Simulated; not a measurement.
System: interstitial Cu in K2GeF6 (P6_3mc) (charge state +1). Calculation: PBE, PAW (plane waves to 420 eV).

Settings: 72 host sites, the relaxed PBE lattice, the Γ point alone, smearing 0.01 eV, spin-restricted, no image-charge correction. Energies are static. The charge state is imposed; whether it is stable for some Fermi level was not computed. Sites that were not tried may lie lower.

Barriers: single points on a 2×2×2 k-point mesh shifted by half a step along c at the bands' geometries.

Relaxed starting cell (atoms counted from 1):

```xyz
73
Lattice="11.7351 0.0000 0.0000 -5.8675 10.1629 0.0000 0.0000 0.0000 9.5961" Properties=species:S:1:pos:R:3 pbc="T T T"
K      0.0003    -0.0412     0.8770
K     -3.0108     5.1369     0.9452
K      5.8668    -0.0270     0.9084
K      3.0092     5.1354     0.9483
K     -0.0043    -0.3497     5.6759
K     -3.0543     5.1859     5.6650
K      5.8619    -0.0556     5.6592
K      3.0493     5.1827     5.6644
K      3.0005     1.6638     3.5080
K     -0.0008     6.8414     3.5462
K      8.7304     1.6609     3.5013
K      5.8678     6.7530     3.4869
K      0.0009     3.5221     8.7633
K     -2.9125     8.4233     8.3703
K      5.8634     3.3984     8.4271
K      2.9060     8.4180     8.3700
Ge     2.9703     1.7089     7.2921
Ge    -0.0051     6.7312     7.2801
Ge     8.7552     1.7051     7.2928
Ge     5.8649     6.7440     7.3149
Ge    -0.0002     3.4273     2.5501
Ge    -2.9532     8.4758     2.4538
Ge     5.8669     3.3803     2.4714
Ge     2.9537     8.4732     2.4536
F      1.8678     2.6499     5.9933
F     -1.2934     7.4057     6.1636
F      7.3598     2.3029     6.3007
F      4.5753     7.4557     6.2085
F     -1.2872     2.6824     1.4842
F     -4.2343     7.7371     1.3663
F      4.5787     2.6600     1.3823
F      1.6590     7.7691     1.3626
F      2.8346     0.2537     6.2019
F     -0.0135     5.1602     6.2847
F      8.8854     0.2442     6.2097
F      5.8657     5.2339     6.2783
F      1.2840     2.6769     1.4850
F     -1.6554     7.7696     1.3683
F      7.1541     2.6576     1.3828
F      4.2378     7.7319     1.3717
F      4.3504     2.3195     6.2866
F      1.2783     7.3991     6.1540
F      9.8381     2.6423     5.9747
F      7.1515     7.4582     6.2063
F      0.0033     4.9218     1.4974
F     -2.9821     9.9810     1.4074
F      5.8690     4.8868     1.4191
F      2.9906     9.9782     1.4074
F     -1.3035     4.1671     3.5954
F     -4.2786     9.1999     3.4895
F      4.5487     4.1314     3.4974
F      1.6373     9.2307     3.4812
F      1.4700     1.1555     8.1484
F     -1.3166     6.0232     8.3390
F      7.6239     0.8408     8.4118
F      4.5445     6.0258     8.3475
F     -0.0033     1.8927     3.5898
F     -2.9420     6.9296     3.4374
F      5.8653     1.8401     3.4617
F      2.9356     6.9273     3.4375
F      4.1201     0.8433     8.3921
F      1.3117     6.0178     8.3290
F     10.2693     1.1648     8.1341
F      7.1880     6.0284     8.3456
F      1.3055     4.1622     3.5958
F     -1.6402     9.2307     3.4875
F      7.1861     4.1284     3.4986
F      4.2756     9.1953     3.4950
F      2.9734     3.2542     8.2482
F      0.0016     8.3126     8.2003
F      8.7571     3.2564     8.2395
F      5.8640     8.3195     8.2553
Cu    -0.0137     2.8450     5.7812
```
Cell charge +1.

End state 1 differs by these moves (Å; atoms that move under 0.08 Å are left out):

| atom | element | Δx | Δy | Δz |
|---|---|---|---|---|
| 1 | K | 0.00 | -0.04 | 0.07 |
| 4 | K | -0.03 | -0.03 | -0.07 |
| 5 | K | -0.02 | 0.21 | -0.01 |
| 7 | K | 0.06 | 0.09 | 0.00 |
| 8 | K | 0.19 | 0.08 | 0.01 |
| 13 | K | -0.11 | -0.20 | 0.00 |
| 15 | K | 0.06 | 0.00 | -0.06 |
| 16 | K | 0.07 | 0.11 | 0.00 |
| 18 | Ge | -0.02 | 0.08 | 0.01 |
| 19 | Ge | 0.09 | 0.02 | -0.01 |
| 25 | F | -0.29 | -0.50 | 0.00 |
| 26 | F | 0.05 | 0.32 | 0.14 |
| 27 | F | 0.26 | 0.20 | -0.14 |
| 28 | F | 0.06 | 0.10 | 0.00 |
| 32 | F | 0.00 | -0.10 | 0.04 |
| 33 | F | 0.27 | -0.09 | 0.08 |
| 34 | F | -0.28 | 0.25 | -0.31 |
| 36 | F | 0.06 | 0.09 | -0.07 |
| 41 | F | -0.21 | 0.19 | -0.08 |
| 43 | F | 0.36 | -0.12 | 0.31 |
| 44 | F | 0.06 | 0.10 | 0.07 |
| 48 | F | -0.08 | -0.05 | -0.04 |
| 53 | F | 0.14 | -0.27 | 0.10 |
| 54 | F | -0.05 | 0.02 | -0.10 |
| 55 | F | -0.15 | 0.09 | -0.21 |
| 56 | F | -0.01 | -0.01 | -0.09 |
| 61 | F | 0.15 | 0.25 | 0.00 |
| 62 | F | -0.11 | -0.24 | -0.19 |
| 63 | F | -0.15 | -0.22 | 0.19 |
| 69 | F | -0.30 | -0.02 | -0.10 |
| 70 | F | 0.16 | -0.08 | 0.21 |
| 71 | F | 0.04 | -0.04 | 0.10 |
| 72 | F | 0.00 | -0.02 | 0.09 |
| 73 | Cu | 0.48 | 0.83 | 0.00 |

Q: Predict the forward and backward barriers to end state 1 from PBE, PAW.

A: forward 0.073 eV, backward 0.073 eV; at the saddle point atom 73 has neighbours F at 1.98, 2 F at 2.06, 2 F at 2.47 Å. The saddle point's order was not checked, and it lies on a symmetry element of the cell, where a band can be held.
